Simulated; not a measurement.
Cost and result by functional for the surface energy, mean of two unlike faces, of the (100) surface of ScAl3 in its 1x1 cell (cut with top plane Al + Sc, bottom plane 2 Al), outermost plane spacing 2.05 Å in the ideal cut, in the program (plane waves, PAW). Single points on the PBE structure, on one kind of machine; costs are rough ratios of the slab run's core time (references not counted) to the cheapest single point. r2SCAN's cost holds its higher cutoff (500 against 420 eV). Differences are taken against r2SCAN for comparison alone: no measured value is at hand, so the table doesn't rank accuracy.

Slab: 12 atoms, Al9Sc3, 10.3 Å thick at the start (thin: gaps and levels are the slab's own); k 9x9x1, smearing 0.1 eV, dipole-corrected; all atoms relaxed; symmetry of the start imposed; no spin, no spin-orbit, no U. These notes are the PBE run's.

```
functional                     relative cost  surface energy, mean of two unlike faces, (J/m²)  less r2SCAN (J/m²)
-----------------------------  -------------  ------------------------------------------------  ------------------
PBEsol                                     1                                              1.51                0.05
RPBE                                       1                                              1.21               -0.24
LDA                                        1                                              1.58                0.12
r2SCAN                                     2                                              1.46                0.00
PBE (the relaxed run's value)              –                                              1.34               -0.12
```

The values span 0.36 J/m², while the single points' costs differ by a factor of roughly 2. Differences are of unrounded values.

The program is a code for electronic structure.
